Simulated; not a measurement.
**GaN, response to strain**

Start from GaN in the wurtzite structure (space group P6_3mc, No. 186; a = 3.1833 Å, c = 5.1839 Å). Axes: x lies along a and z along c of the hexagonal cell.

Strains are applied to the cell and any free atomic positions relax; under biaxial strain the out-of-plane vector relaxes too.

Computed with plane-wave PAW DFT at the r2SCAN level (unnamed code 500 eV), scalar-relativistic without spin-orbit coupling, earlier PAW set.

Notes on the quantities. electron mass: principal values; hole mass: principal values.

| change | electron mass | hole mass | band gap | volume per atom |
|---|---|---|---|---|
| base | 0.17, 0.19, 0.19 mₑ (at Γ) | – | 2.35 eV | 11.37 Å³ |
| biaxial strain +1.53 %, plane normal [001], relaxed out of plane | 0.17, 0.18, 0.18 mₑ (at Γ) | 0.15, 2.2, 2.2 mₑ (at Γ) | 2.17 eV | 11.64 Å³ |
| biaxial strain +3.84 %, plane normal [001], relaxed out of plane | 0.16 mₑ (at Γ) | 0.14, 1.8, 1.9 mₑ (at Γ) | 1.84 eV | 12.04 Å³ |
| isotropic strain −1.95 % | 0.19, 0.21, 0.21 mₑ (at Γ) | – | 2.76 eV | 10.72 Å³ |
| isotropic strain +5.67 % | 0.098, 0.11, 0.11 mₑ (at Γ) | – | 1.21 eV | 13.42 Å³ |
| uniaxial strain ε_xx = +1.26 % | 0.17, 0.18, 0.18 mₑ (at Γ) | 0.18, 2.1, 2.1 mₑ (at Γ) | 2.25 eV | 11.52 Å³ |
| uniaxial strain ε_yy = +5.01 % | 0.15, 0.16, 0.17 mₑ (at Γ) | 0.16, 2.2, 2.7 mₑ (at Γ) | 1.91 eV | 11.94 Å³ |
| tensor shear ε_yz = −0.86 % | 0.17, 0.19, 0.19 mₑ (at Γ) | 0.18, 1.3, 2.6 mₑ (at Γ) | 2.32 eV | 11.37 Å³ |
| tensor shear ε_yz = −2.01 % | 0.17, 0.19, 0.19 mₑ (at Γ) | 0.17, 1.2, 2.5 mₑ (at Γ) | 2.24 eV | 11.37 Å³ |
| tensor shear ε_yz = −0.95 % | 0.17, 0.19, 0.19 mₑ (at Γ) | 0.18, 1.3, 2.6 mₑ (at Γ) | 2.31 eV | 11.37 Å³ |

Effective masses come from finite differences of ±0.01 Å⁻¹. One number stands for values within 4 % of each other. No phonon test of stability was made.
